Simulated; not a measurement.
## SiC, response to strain

Take SiC in the zinc blende structure (space group F-43m, No. 216; a = 4.3798 Å) as the base. Axes: x, y, z lie along the cube axes.

Strains are applied to the cell and any free atomic positions relax; under biaxial strain the out-of-plane vector relaxes too.

Calculations: PBE, PAW, 420 eV (no SOC).

Candidates:
(a) biaxial strain +2.50 %, plane normal [001], relaxed out of plane
(b) biaxial strain +1.00 %, plane normal [001], relaxed out of plane
(c) biaxial strain +1.50 %, plane normal [001], relaxed out of plane

Task: Order them by out-of-plane strain, highest first.

Result: (b) biaxial strain +1.00 %, plane normal [001], relaxed out of plane (-0.67 %), (c) biaxial strain +1.50 %, plane normal [001], relaxed out of plane (-1.01 %), (a) biaxial strain +2.50 %, plane normal [001], relaxed out of plane (-1.71 %)

No phonon test of stability was made.
